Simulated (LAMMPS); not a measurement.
Consider MoS2 (2H), 672 atoms, at 2100 K and 0 GPa, heated as the crystal in molecular dynamics.

Level of theory: classical MD, pair style rebomos, file MoS.rebomos, run in LAMMPS.

```
angle (°)  probability per degree, S-Mo-S  probability per degree, Mo-S-Mo
---------  ------------------------------  -------------------------------
58.50                              0.0000                           0.0000
61.50                              0.0000                           0.0001
64.50                              0.0000                           0.0006
67.50                              0.0005                           0.0027
70.50                              0.0034                           0.0100
73.50                              0.0136                           0.0266
76.50                              0.0312                           0.0550
79.50                              0.0454                           0.0811
82.50                              0.0470                           0.0777
85.50                              0.0325                           0.0507
88.50                              0.0172                           0.0215
91.50                              0.0066                           0.0059
94.50                              0.0019                           0.0014
97.50                              0.0005                           0.0002
100.5                              0.0001                           0.0000
103.5                              0.0000                           0.0000
106.5                              0.0000                           0.0000
109.5                              0.0000                           0.0000
112.5                              0.0000                           0.0000
115.5                              0.0000                           0.0000
118.5                              0.0002                           0.0000
121.5                              0.0011                           0.0000
124.5                              0.0040                           0.0000
127.5                              0.0100                           0.0000
130.5                              0.0183                           0.0000
133.5                              0.0267                           0.0000
136.5                              0.0278                           0.0000
139.5                              0.0221                           0.0000
142.5                              0.0130                           0.0000
145.5                              0.0064                           0.0000
148.5                              0.0026                           0.0000
151.5                              0.0009                           0.0000
154.5                              0.0002                           0.0000
157.5                              0.0001                           0.0000
160.5                              0.0000                           0.0000
```

Read from the full data:
- state found: layers still crystalline after 21 ps (every Mo keeps six S neighbours, every S three Mo); Mo and S shift by the same amount, as whole layers slide over each other
- most common S-Mo-S angle: in the 3° bin centred on 82.5° (mean of all 103°)
- most common Mo-S-Mo angle: in the 3° bin centred on 79.5° (mean of all 81°)
